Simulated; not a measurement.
Take LiCl in the rock salt structure (space group Fm-3m, No. 225; a = 5.064 Å) as the base. Axes: x, y, z lie along the cube axes.

Structures relaxed with PBEsol (PAW, spin-orbit coupling left out).

Base:

Simulated powder pattern, Cu Kα, λ = 1.54184 Å (kinematic, ideal powder, no thermal factors, no anomalous dispersion; the 14 strongest lines at most, above 2 %, up to 2θ = 90°):

```json
[
 {"2θ (°)": "30.58", "I/Imax (%)": "100", "hkl": "(111)"},
 {"2θ (°)": "35.45", "I/Imax (%)": "85", "hkl": "(200)"},
 {"2θ (°)": "51.01", "I/Imax (%)": "52", "hkl": "(220)"},
 {"2θ (°)": "60.65", "I/Imax (%)": "31", "hkl": "(311)"},
 {"2θ (°)": "63.65", "I/Imax (%)": "17", "hkl": "(222)"},
 {"2θ (°)": "75.02", "I/Imax (%)": "7.7", "hkl": "(400)"},
 {"2θ (°)": "83.14", "I/Imax (%)": "13", "hkl": "(331)"},
 {"2θ (°)": "85.81", "I/Imax (%)": "22", "hkl": "(420)"}
]
```

After one change:

Simulated powder pattern, Cu Kα, λ = 1.54184 Å (kinematic, ideal powder, no thermal factors, no anomalous dispersion; the 14 strongest lines at most, above 2 %, up to 2θ = 90°):

```tsv
2θ (°)	I/Imax (%)
30.94	100
34.82	31
36.39	54
51.25	36
52.41	17
60.02	11
62.12	20
64.47	17
77.30	4.9
83.71	8.8
84.90	7.9
85.55	4.2
87.66	7.4
88.57	7.3
```

What was done to the base?
A) biaxial strain +2.50 %, plane normal [001], relaxed out of plane
B) biaxial strain −2.50 %, plane normal [001], relaxed out of plane
C) biaxial strain +0.50 %, plane normal [001], relaxed out of plane
D) biaxial strain +2.00 %, plane normal [001], relaxed out of plane

B, biaxial strain −2.50 %, plane normal [001], relaxed out of plane. Its volume per atom is 15.70 Å³ against 16.23 Å³, and its space group is I4/mmm (No. 139).

No phonon test of stability was made.
